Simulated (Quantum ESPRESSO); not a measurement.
Output of a Quantum ESPRESSO run (abridged):

```
     Message from routine setup:
     using ibrav=0 with symmetry is DISCOURAGED, use correct ibrav instead
     G-vector sticks info
     --------------------
     sticks:   dense  smooth     PW     G-vecs:    dense   smooth      PW
     Sum        2395    1925    585                42329    30271    5149

     bravais-lattice index     =            0
     lattice parameter (alat)  =      14.1336  a.u.
     unit-cell volume          =     884.3633 (a.u.)^3
     number of atoms/cell      =            6
     number of atomic types    =            2
     number of electrons       =        38.00
     number of Kohn-Sham states=           23
     kinetic-energy cutoff     =      40.0000  Ry
     charge density cutoff     =     200.0000  Ry
     scf convergence threshold =      1.0E-09
     mixing beta               =       0.3000
     number of iterations used =            8  plain     mixing
     Exchange-correlation= SLA  PW   PSX  PSC
                           (   1   4  10   8   0   0   0)

     crystal axes: (cart. coord. in units of alat)
               a(1) = (  -0.293371   0.293371   0.909872 )
               a(2) = (   0.293371  -0.293371   0.909872 )
               a(3) = (   0.293371   0.293371  -0.909872 )

     reciprocal axes: (cart. coord. in units 2 pi/alat)
               b(1) = (  0.000000  1.704327  0.549528 )
               b(2) = (  1.704327  0.000000  0.549528 )
               b(3) = (  1.704327  1.704327  0.000000 )

     ./la_pbesol_v1.uspp.F.UPF
     Pseudo is Ultrasoft + core correction, Zval = 11.0
     Using radial grid of  995 points,  8 beta functions with:
     Q(r) pseudized with  8 coefficients,  rinner =    1.700   1.700   1.700
                                                       1.700   1.700   1.700
                                                       1.700

     ./si_pbesol_v1.uspp.F.UPF
     Pseudo is Ultrasoft + core correction, Zval =  4.0
     Using radial grid of  899 points,  6 beta functions with:
     Q(r) pseudized with  8 coefficients,  rinner =    0.900   0.900   0.900
                                                       0.900   0.900

     atomic species   valence    mass     pseudopotential
     La               11.00   138.90550     La( 1.00)
     Si                4.00    28.08500     Si( 1.00)

     16 Sym. Ops., with inversion, found ( 8 have fractional translation)

   Cartesian axes

     site n.     atom                  positions (alat units)
         1        La     tau(   1) = (   0.0000000   0.0000000   0.9098720  )
         2        La     tau(   2) = (   0.2933709   0.0000000   0.4549360  )
         3        Si     tau(   3) = (   0.0000000   0.2933709   0.6110154  )
         4        Si     tau(   4) = (   0.0000000   0.0000000   0.1560794  )
         5        Si     tau(   5) = (   0.0000000   0.0000000   1.6636645  )
         6        Si     tau(   6) = (   0.0000000   0.2933709   0.2988566  )

     number of k points=    40  Fermi-Dirac smearing, width (Ry)=  0.0073
                       cart. coord. in units 2pi/alat
        k(    1) = (   0.0000000   0.0000000   0.0000000), wk =   0.0058309
        k(    2) = (   0.2434753   0.2434753   0.0000000), wk =   0.0233236
        k(    3) = (   0.4869506   0.4869506   0.0000000), wk =   0.0233236
   [... 37 lines left out ...]

     Dense  grid:    42329 G-vectors     FFT dimensions: (  64,  64,  64)

     Smooth grid:    30271 G-vectors     FFT dimensions: (  60,  60,  60)

     Initial potential from superposition of free atoms

     starting charge      37.9386, renormalised to      38.0000

     negative rho (up, down):  1.524E-01 0.000E+00

     Self-consistent Calculation

     iteration #  1     ecut=    40.00 Ry     beta= 0.30
     Davidson diagonalization with overlap
     ethr =  1.00E-02,  avg # of iterations =  2.0

     Threshold (ethr) on eigenvalues was too large:
     Diagonalizing with lowered threshold

     Davidson diagonalization with overlap
     ethr =  8.67E-05,  avg # of iterations =  6.6

     negative rho (up, down):  1.381E-01 0.000E+00

     total energy              =    -242.93958365 Ry
     estimated scf accuracy    <       0.03681793 Ry

     iteration #  2     ecut=    40.00 Ry     beta= 0.30
     Davidson diagonalization with overlap
     ethr =  9.69E-05,  avg # of iterations =  1.1

     negative rho (up, down):  1.133E-01 0.000E+00

     total energy              =    -242.93547722 Ry
     estimated scf accuracy    <       0.01505594 Ry

     iteration #  3     ecut=    40.00 Ry     beta= 0.30
     Davidson diagonalization with overlap
     ethr =  3.96E-05,  avg # of iterations =  3.0

     negative rho (up, down):  1.049E-01 0.000E+00

     total energy              =    -242.93616302 Ry
     estimated scf accuracy    <       0.00130733 Ry

   [... 6 blocks of this kind left out ...]

     iteration # 10     ecut=    40.00 Ry     beta= 0.30
     Davidson diagonalization with overlap
     c_bands:  1 eigenvalues not converged
     ethr =  4.50E-11,  avg # of iterations = 10.5

     negative rho (up, down):  1.058E-01 0.000E+00

     total energy              =    -242.93679675 Ry
     estimated scf accuracy    <       0.00000012 Ry

     iteration # 11     ecut=    40.00 Ry     beta= 0.30
     Davidson diagonalization with overlap
     ethr =  4.50E-11,  avg # of iterations =  6.1

     negative rho (up, down):  1.058E-01 0.000E+00

     End of self-consistent calculation

          k = 0.0000 0.0000 0.0000 (  3765 PWs)   bands (ev):

   -21.8091 -21.7502  -5.9552  -5.4725  -5.4725  -5.4446  -5.4446  -5.2652
    -0.4376   2.3103   2.7046   7.1846   7.1846   7.9758   8.4405   8.4738
     8.4738   9.7114  10.1221  11.1993  11.4947  12.0959  12.0960

          k = 0.2435 0.2435 0.0000 (  3788 PWs)   bands (ev):

   -21.8015 -21.7488  -5.8999  -5.5425  -5.5410  -5.5197  -5.4888  -5.2608
    -0.0684   2.3160   2.7907   6.3085   6.3102   7.6608   8.4267   8.7358
     9.3257  10.1233  10.3504  10.9597  11.1138  11.3318  11.3762

   [... 38 blocks of this kind left out ...]

     the Fermi energy is    10.8586 ev

!    total energy              =    -242.93679678 Ry
     estimated scf accuracy    <          9.7E-10 Ry
     smearing contrib. (-TS)   =      -0.00653313 Ry
     internal energy E=F+TS    =    -242.93026365 Ry

     The total energy is F=E-TS. E is the sum of the following terms:
     one-electron contribution =       7.42198247 Ry
     hartree contribution      =      15.19688302 Ry
     xc contribution           =    -115.04367082 Ry
     ewald contribution        =    -150.50545832 Ry

     convergence has been achieved in  11 iterations

     negative rho (up, down):  1.058E-01 0.000E+00

     Forces acting on atoms (cartesian axes, Ry/au):

     atom    1 type  1   force =    -0.00000000   -0.00000000   -0.00000000
     atom    2 type  1   force =     0.00000000    0.00000000    0.00000000
     atom    3 type  2   force =     0.00000000    0.00000000    0.00230448
     atom    4 type  2   force =     0.00000000    0.00000000    0.00230448
     atom    5 type  2   force =     0.00000000    0.00000000   -0.00230448
     atom    6 type  2   force =     0.00000000    0.00000000   -0.00230448

     Total force =     0.004609     Total SCF correction =     0.000005

     negative rho (up, down):  1.058E-01 0.000E+00
          total   stress  (Ry/bohr**3)                   (kbar)     P=      -25.23
  -0.00021155   0.00000000   0.00000000          -31.12        0.00        0.00
   0.00000000  -0.00021155   0.00000000            0.00      -31.12        0.00
   0.00000000   0.00000000  -0.00009151            0.00        0.00      -13.46

   JOB DONE.
```

Task: Write an input that gives this output.

Result: Other spellings and defaults could give the same log, and not every line can be read from it. The input that was run (DFT, PBEsol, plane waves, GBRV 1.5 ultrasoft (PBESOL) pseudopotentials):

```fortran
&CONTROL
  calculation = 'scf'
  prefix = 'run'
  outdir = './tmp'
  pseudo_dir = './'
  tprnfor = .true.
  tstress = .true.
/
&SYSTEM
  ibrav = 0
  celldm(1) = 14.13357813
  nat = 6
  ntyp = 2
  ecutwfc = 40
  ecutrho = 200
  occupations = 'smearing'
  smearing = 'fermi-dirac'
  degauss = 0.0073499
/
&ELECTRONS
  conv_thr = 1.0d-9
  mixing_beta = 0.3
/
ATOMIC_SPECIES
La   138.9055  la_pbesol_v1.uspp.F.UPF
Si    28.0850  si_pbesol_v1.uspp.F.UPF
CELL_PARAMETERS {alat}
  -0.29337089     0.29337089     0.90987199
   0.29337089    -0.29337089     0.90987199
   0.29337089     0.29337089    -0.90987199
ATOMIC_POSITIONS {crystal}
La    0.50000000    0.50000000    0.00000000
La    0.25000000    0.75000000    0.50000000
Si    0.83577000    0.33577000    0.50000000
Si    0.08577000    0.08577000    0.00000000
Si    0.91423000    0.91423000    0.00000000
Si    0.66423000    0.16423000    0.50000000
K_POINTS {automatic}
7 7 7  0 0 0
```

The starting cell comes from a database of computed structures (which also holds hypothetical and non-ambient phases and stackings), without a prior relaxation at this level.
